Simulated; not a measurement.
Consider the following.

```
CELL_PARAMETERS angstrom
      1.94812     1.12475     8.37373
     -1.94812     1.12475     8.37373
      0.00000    -2.24950     8.37373
ATOMIC_POSITIONS crystal
  Tl 0.00000 0.00000 0.00000
  K  0.50000 0.50000 0.50000
  S  0.27029 0.27029 0.27029
  S  0.72971 0.72971 0.72971
```

No spin polarisation.

Level of theory: PBEsol, spin-orbit coupling left out. Settings: 10×10×10 k-points, 0.05 eV Fermi–Dirac smearing.

Problem. Predict the band gap.

Solution. 0.32 eV.

Problem. Predict the electron mass.

Solution. 0.19 mₑ along z, 0.12 mₑ across (at Γ).

Problem. What smallest direct gap does the calculation give?

Solution. 0.35 eV.

With Tl present, leaving out spin-orbit coupling can change the band edges. Load acts through the strain it causes; cell and atoms are relaxed under it. Masses are band curvatures over ±0.01 Å⁻¹ around the edge. Beyond what the load breaks, stability against distortions was not tested. The cell was made from KTlS2 (space group R-3m, No. 166; a hypothetical phase, not in the database extracts checked) by this change: uniaxial stress, 8 GPa tension along z. Under this load the hexagonal c axis stretched from 21.7 to 25.1 Å, while the space group stayed R-3m.
